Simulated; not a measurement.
## A computed series for hypothetical P6_3/mmc PbS: pressure series

Start from PbS (space group P6_3/mmc, No. 194; a = 4.951 Å, c = 5.916 Å; a hypothetical phase with five S neighbours around each Pb, not in the database extracts checked).

Cell and atoms are relaxed at each pressure.

The values are results of PBEsol/PAW, without spin-orbit coupling, not measurements.

| variant | band gap | density |
|---|---|---|
| base | 1.29 eV | 6.33 g/cm³ |
| pressure −2 GPa | 1.36 eV | 6.03 g/cm³ |
| pressure −1 GPa | 1.33 eV | 6.18 g/cm³ |
| pressure 3 GPa | 1.18 eV | 6.70 g/cm³ |
| pressure 7 GPa | … | … |
| pressure 15 GPa | 0.66 eV | 7.81 g/cm³ |
| pressure 30 GPa | zero | 8.81 g/cm³ |
| pressure 50 GPa | zero | 9.89 g/cm³ |
| pressure 75 GPa | zero | 11.00 g/cm³ |

Question: What belongs in the blanks?

Answer: 
- pressure 7 GPa, band gap: 1.04 eV
- pressure 7 GPa, density: 7.13 g/cm³

The mesh was chosen for an insulator and is coarse for the gapless case. With Pb present, leaving out spin-orbit coupling can change the band edges. Load acts through the strain it causes; cell and atoms are relaxed under it. No symmetry-breaking start was tried under pressure, so stability there is untested. No other phases were tried; real PbS has the rock-salt structure at ambient pressure, not this one. The base started in P6_3mc and relaxed to P6_3/mmc at this level. The final runs are not spin-polarised. A zero or small gap at this level can be the functional's error rather than a property of the material.
